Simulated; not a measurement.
Base system: BN (space group P6_3/mmc, No. 194; a = 2.506 Å, c = 6.615 Å; layered, stacked along the Cartesian z axis). Axes: x lies along a and z along c of the hexagonal cell.

All numbers come from plane-wave PAW DFT at the PBE-D3(BJ) level (unnamed code 420 eV), without spin-orbit coupling.

Before the change:

The volume per atom comes out as 9.00 Å³ and the smallest direct gap is 4.64 eV. The gap character comes out as indirect, k = (0.267, 1/3, 0) in the run's primitive reciprocal basis → M.

It is then changed as follows: biaxial strain +2.40 %, plane normal [001], relaxed out of plane (Cartesian); in-plane vectors clamped, the third vector and the atoms free.

Task: What does the calculation give for the volume per atom after the change?

Result: The volume per atom grows by 0.457 Å³, from 9.00 Å³ to 9.45 Å³.

Task: What does the calculation give for the smallest direct gap after the change?

Result: The smallest direct gap falls by 0.18 eV, from 4.64 eV to 4.46 eV.

Task: What does the calculation give for the gap character after the change?

Result: The gap character does not change: the gap stays indirect, from the same mesh point near K, k = (0.267, 1/3, 0) in the reciprocal basis of the base cell, to M.

Whether these cells are dynamically stable was not tested.
